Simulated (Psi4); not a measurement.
Psi4 1.11, PBE0/def2-svp: Hf(OMe)(NH2)2(OSiH3) (C[O][Hf]([NH2])([NH2])[O][SiH3]), 17 atoms. The geometry is a generated start, not checked to be a minimum at this level.

task: energy
method: pbe0
basis: def2-svp
memory: 3 GB
maxiter: 100
keys of the molecule block: symmetry c1
scf_type: df (default)
e_convergence: 1e-06 (default)
d_convergence: 1e-06 (default)
dft_radial_points: 75 (default)
dft_spherical_points: 302 (default)
effective core potentials: those of the basis set, past Kr
basis functions: 170
grid points: 362867

```xyz
17

Hf     0.2023    -0.0052     0.3905
O     -0.9560    -1.1072    -0.6025
C     -1.9245    -1.7524     0.1742
H     -2.5006    -1.0225     0.7724
H     -2.6251    -2.2795    -0.4869
H     -1.4626    -2.4936     0.8476
N      0.2780    -0.6146     2.3109
H     -0.5646    -0.4379     2.8646
H      1.0625    -0.2759     2.8759
N     -0.6762     1.7991     0.2393
H     -1.4425     1.7420    -0.4434
H     -0.0237     2.4853    -0.1566
O      1.9895     0.1636    -0.3195
Si     2.1344     0.7981    -1.7770
H      0.8493     0.6392    -2.5300
H      3.2216     0.1184    -2.4824
H      2.4383     2.2433    -1.6769
```

Charge 0 and multiplicity 1 are set for this test and not shown to be the ground state.

With the defaults (diis = true, scf_initial_accelerator = adiis, damping_percentage = 0, guess = auto, which took SAD, diis_start = 1, soscf = false, diis_max_vecs = 10, level_shift = 0, level_shift_cutoff = 0.01) it converges in 10 SCF iterations. One run each on 2 threads, with these changes:
- scf_initial_accelerator = none
- guess = gwh
- diis_start = 4
- soscf = true
- level_shift = 0.5, level_shift_cutoff = 0.001
- diis_max_vecs = 3
- guess = huckel
- diis = false, scf_initial_accelerator = none, damping_percentage = 60
- guess = core

Q: Which runs fail or end elsewhere than the default run?

A: No convergence: diis = false, scf_initial_accelerator = none, damping_percentage = 60 (the run ends without SCF convergence in 100 iterations). The rest reach the solution of the defaults.

```
setting                                                                SCF iterations  JK calls             end
---------------------------------------------------------------------  --------------  --------  --------------
soscf = true                                                                        7        23   same solution
the defaults                                                                       10        11   same solution
scf_initial_accelerator = none                                                     10        11   same solution
level_shift = 0.5, level_shift_cutoff = 0.001                                      10        11   same solution
guess = huckel                                                                     11        49   same solution
diis_max_vecs = 3                                                                  14        15   same solution
guess = core                                                                       16        16   same solution
guess = gwh                                                                        17        17   same solution
diis_start = 4                                                                     18        19   same solution
diis = false, scf_initial_accelerator = none, damping_percentage = 60             100       101  no convergence
```

An SOSCF iteration holds several JK calls; a Hückel guess adds calls on atoms.
